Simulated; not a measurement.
We look at the energy of the reaction as written. Reaction: cell B + 1/2 O2 (gas) → cell A. A negative value means that the right-hand side lies lower.

Cell A: a periodic cell of ZnInGaO4 (R3m) with one extra oxygen atom, an interstitial that pairs with a lattice oxygen as in a peroxide, composition Zn12In12Ga12O49, 39.0 Å² in cross-section and 26.3 Å long, its in-plane vectors held at the host's; spin state with PBE: run without spin, k-point mesh 4×4×1.
```xyz
85
Lattice="6.7128 0.0000 -0.0004 -3.3564 5.8134 -0.0153 -0.0014 -0.0694 26.2939" Properties=species:S:1:pos:R:3 pbc="T T T"
Zn     0.0049     0.0122     5.6994
Zn     1.8675     0.8323    14.6314
Zn     0.0044     1.8564    23.2943
In     0.0048    -0.0028     0.0750
In     1.6882     0.9836     8.7516
In     0.0041     1.8284    17.5504
Ga     1.6836     0.9758     3.1363
Ga     0.0040     1.9898    11.7196
Ga     0.0044    -0.0840    20.7316
O      0.0044     0.0203     7.6869
O      1.6825     0.9677     1.1568
O      0.0052     0.0057     3.1597
O      1.6857     0.9838     5.1321
O      1.7578     0.8436    16.6292
O      0.0043     1.9510     9.8156
O      1.6634     0.9851    11.9130
O      0.0043     1.3780    14.5551
O      0.0033     1.8634    25.2912
O      0.0042    -0.0736    18.7441
O      0.0044     1.8500    20.7634
O      0.0042    -0.0832    22.7308
Zn    -1.6724     2.9214     5.7093
Zn     0.0050     4.0866    14.6376
Zn    -1.6779     4.7607    23.2884
In    -1.6730     2.9039     0.0715
In     0.0044     3.9188     8.8082
In    -1.6759     4.7452    17.6896
Ga     0.0052     3.8797     3.1278
Ga    -1.6814     4.8680    11.8601
Ga    -1.6695     2.8166    20.7233
O     -1.6697     2.9291     7.7067
O      0.0050     3.8763     1.1482
O     -1.6728     2.9128     3.1428
O      0.0051     3.8834     5.1237
O      0.0043     3.8115    16.5656
O     -1.7131     4.8850     9.8491
O      0.0044     3.9729    11.6948
O     -1.6732     4.8113    13.8836
O     -1.6739     4.7690    25.2826
O     -1.6455     2.8091    18.7316
O     -1.6829     4.7509    20.7357
O     -1.6779     2.8217    22.7207
Zn     0.0052     5.8226     5.6816
Zn     4.8540     0.8324    14.6313
Zn     3.3605     1.8587    23.3018
In     0.0048     5.8099     0.0630
In     5.0332     0.9836     8.7515
In     3.3606     1.8530    17.7221
Ga     5.0395     0.9757     3.1362
Ga     3.3603     1.9329    11.8798
Ga     0.0043     5.7207    20.7250
O      0.0046     5.8243     7.6828
O      5.0401     0.9677     1.1568
O      0.0051     5.8180     3.1410
O      5.0372     0.9838     5.1316
O      4.9632     0.8434    16.6290
O      3.3605     1.9431     9.8821
O      5.0579     0.9855    11.9132
O      3.3607     1.9168    13.9275
O      3.3596     1.8618    25.2938
O      0.0042     5.7014    18.7707
O      3.3608     1.8562    20.7178
O      0.0042     5.7323    22.7079
Zn     1.6827     2.9217     5.7091
Zn     3.3608     3.8721    14.5272
Zn     1.6863     4.7607    23.2882
In     1.6826     2.9039     0.0713
In     3.3609     3.8927     8.7711
In     1.6844     4.7451    17.6897
Ga     3.3615     3.8801     3.1289
Ga     1.6899     4.8684    11.8602
Ga     1.6783     2.8167    20.7232
O      1.6785     2.9294     7.7066
O      3.3613     3.8773     1.1480
O      1.6832     2.9128     3.1427
O      3.3615     3.8828     5.1239
O      3.3611     3.7948    16.5502
O      1.7219     4.8850     9.8493
O      3.3610     3.8730    11.9138
O      1.6824     4.8115    13.8835
O      1.6805     4.7690    25.2825
O      1.6540     2.8092    18.7315
O      1.6917     4.7510    20.7354
O      1.6863     2.8218    22.7204
O      0.0049     2.4647    13.5791
```

Cell B: a cell of composition Zn12In12Ga12O48, 6.14 g/cm³, the defect-free host ZnInGaO4 (R3m), an ordered model with Ga and Zn in separate layers (in the real crystal they share these sites in a disordered way), with a, b and their angle held at the host's own relaxed values; spin state with PBE: run without spin, k-point mesh 4×4×1.
```yaml
crystal:
  lattice:
    - [6.71276, 0.00000, 0.00000]
    - [-3.35638, 5.81342, 0.00000]
    - [0.00000, 0.00000, 26.10797]
  atoms:
    - { symbol: Zn, position: [0.00000, 0.00000, 0.21872] }
    - { symbol: Zn, position: [0.33333, 0.16667, 0.55206] }
    - { symbol: Zn, position: [0.16667, 0.33333, 0.88539] }
    - { symbol: In, position: [0.00000, 0.00000, 0.00305] }
    - { symbol: In, position: [0.33333, 0.16667, 0.33638] }
    - { symbol: In, position: [0.16667, 0.33333, 0.66971] }
    - { symbol: Ga, position: [0.33333, 0.16667, 0.12036] }
    - { symbol: Ga, position: [0.16667, 0.33333, 0.45370] }
    - { symbol: Ga, position: [0.00000, 0.00000, 0.78703] }
    - { symbol: O, position: [0.00000, 0.00000, 0.29528] }
    - { symbol: O, position: [0.33333, 0.16667, 0.04458] }
    - { symbol: O, position: [0.00000, 0.00000, 0.12112] }
    - { symbol: O, position: [0.33333, 0.16667, 0.19688] }
    - { symbol: O, position: [0.33333, 0.16667, 0.62862] }
    - { symbol: O, position: [0.16667, 0.33333, 0.37791] }
    - { symbol: O, position: [0.33333, 0.16667, 0.45445] }
    - { symbol: O, position: [0.16667, 0.33333, 0.53022] }
    - { symbol: O, position: [0.16667, 0.33333, 0.96195] }
    - { symbol: O, position: [0.00000, 0.00000, 0.71125] }
    - { symbol: O, position: [0.16667, 0.33333, 0.78779] }
    - { symbol: O, position: [0.00000, 0.00000, 0.86355] }
    - { symbol: Zn, position: [0.00000, 0.50000, 0.21872] }
    - { symbol: Zn, position: [0.33333, 0.66667, 0.55206] }
    - { symbol: Zn, position: [0.16667, 0.83333, 0.88539] }
    - { symbol: In, position: [0.00000, 0.50000, 0.00305] }
    - { symbol: In, position: [0.33333, 0.66667, 0.33638] }
    - { symbol: In, position: [0.16667, 0.83333, 0.66971] }
    - { symbol: Ga, position: [0.33333, 0.66667, 0.12036] }
    - { symbol: Ga, position: [0.16667, 0.83333, 0.45370] }
    - { symbol: Ga, position: [0.00000, 0.50000, 0.78703] }
    - { symbol: O, position: [0.00000, 0.50000, 0.29528] }
    - { symbol: O, position: [0.33333, 0.66667, 0.04458] }
    - { symbol: O, position: [0.00000, 0.50000, 0.12112] }
    - { symbol: O, position: [0.33333, 0.66667, 0.19688] }
    - { symbol: O, position: [0.33333, 0.66667, 0.62862] }
    - { symbol: O, position: [0.16667, 0.83333, 0.37791] }
    - { symbol: O, position: [0.33333, 0.66667, 0.45445] }
    - { symbol: O, position: [0.16667, 0.83333, 0.53022] }
    - { symbol: O, position: [0.16667, 0.83333, 0.96195] }
    - { symbol: O, position: [0.00000, 0.50000, 0.71125] }
    - { symbol: O, position: [0.16667, 0.83333, 0.78779] }
    - { symbol: O, position: [0.00000, 0.50000, 0.86355] }
    - { symbol: Zn, position: [0.50000, 0.00000, 0.21872] }
    - { symbol: Zn, position: [0.83333, 0.16667, 0.55206] }
    - { symbol: Zn, position: [0.66667, 0.33333, 0.88539] }
    - { symbol: In, position: [0.50000, 0.00000, 0.00305] }
    - { symbol: In, position: [0.83333, 0.16667, 0.33638] }
    - { symbol: In, position: [0.66667, 0.33333, 0.66971] }
    - { symbol: Ga, position: [0.83333, 0.16667, 0.12036] }
    - { symbol: Ga, position: [0.66667, 0.33333, 0.45370] }
    - { symbol: Ga, position: [0.50000, 0.00000, 0.78703] }
    - { symbol: O, position: [0.50000, 0.00000, 0.29528] }
    - { symbol: O, position: [0.83333, 0.16667, 0.04458] }
    - { symbol: O, position: [0.50000, 0.00000, 0.12112] }
    - { symbol: O, position: [0.83333, 0.16667, 0.19688] }
    - { symbol: O, position: [0.83333, 0.16667, 0.62862] }
    - { symbol: O, position: [0.66667, 0.33333, 0.37791] }
    - { symbol: O, position: [0.83333, 0.16667, 0.45445] }
    - { symbol: O, position: [0.66667, 0.33333, 0.53022] }
    - { symbol: O, position: [0.66667, 0.33333, 0.96195] }
    - { symbol: O, position: [0.50000, 0.00000, 0.71125] }
    - { symbol: O, position: [0.66667, 0.33333, 0.78779] }
    - { symbol: O, position: [0.50000, 0.00000, 0.86355] }
    - { symbol: Zn, position: [0.50000, 0.50000, 0.21872] }
    - { symbol: Zn, position: [0.83333, 0.66667, 0.55206] }
    - { symbol: Zn, position: [0.66667, 0.83333, 0.88539] }
    - { symbol: In, position: [0.50000, 0.50000, 0.00305] }
    - { symbol: In, position: [0.83333, 0.66667, 0.33638] }
    - { symbol: In, position: [0.66667, 0.83333, 0.66971] }
    - { symbol: Ga, position: [0.83333, 0.66667, 0.12036] }
    - { symbol: Ga, position: [0.66667, 0.83333, 0.45370] }
    - { symbol: Ga, position: [0.50000, 0.50000, 0.78703] }
    - { symbol: O, position: [0.50000, 0.50000, 0.29528] }
    - { symbol: O, position: [0.83333, 0.66667, 0.04458] }
    - { symbol: O, position: [0.50000, 0.50000, 0.12112] }
    - { symbol: O, position: [0.83333, 0.66667, 0.19688] }
    - { symbol: O, position: [0.83333, 0.66667, 0.62862] }
    - { symbol: O, position: [0.66667, 0.83333, 0.37791] }
    - { symbol: O, position: [0.83333, 0.66667, 0.45445] }
    - { symbol: O, position: [0.66667, 0.83333, 0.53022] }
    - { symbol: O, position: [0.66667, 0.83333, 0.96195] }
    - { symbol: O, position: [0.50000, 0.50000, 0.71125] }
    - { symbol: O, position: [0.66667, 0.83333, 0.78779] }
    - { symbol: O, position: [0.50000, 0.50000, 0.86355] }
```

Reference: an isolated O2 molecule (triplet) in a box of 11 × 11 × 13 Å.

All numbers come from an electronic-structure code, plane waves with PAW, the program's default PAW set, cutoff 420 eV, 500 eV for r2SCAN. The structures are at rest with PBE, within the held lattices; other levels are single points on them. HSE06 runs on coarser k-point meshes, mended by the PBE difference between the two meshes. Neutral cells; Fermi-Dirac smearing of at most 0.05 eV in the solids, energies taken to zero width. The lattices are those relaxed with PBE or held as stated, so at other levels the solids can be strained, which adds to the spread. Larger cells are relaxed from a start prepared with the learned potential CHGNet, on a coarser mesh till forces fall under 0.03 eV/Å, which some starts already meet. A dispersion term (D3(BJ), or D4 for r2SCAN) was computed beside these levels and is taken off wherever the name lacks it. The PAW files were made for PBE and serve at the other functionals too. Space groups of crystals are read within 0.01 Å. Nuclei at rest; no vibrational terms. No structure search was made; lower ones may exist. The runs are scalar-relativistic, without spin-orbit coupling. No correction for cell size. Cell A has symmetry Cm within 0.02 Å and got no random move, so less symmetric positions, which may lie lower, weren't tried. Cell B has symmetry R3m within 0.02 Å and got no random move, so less symmetric positions, which may lie lower, weren't tried.

Question: Predict the value from r2SCAN.

Answer: 1.75 eV, for cell B + 1/2 O2 (gas) → cell A.

Question: How does the value move with the functional?

Answer: 
```csv
Functional,value (eV),less r2SCAN
PBE,1.81,0.06
HSE06,1.91,0.16
```

The levels shown span 0.16 eV, from r2SCAN (1.75) to HSE06 (1.91).
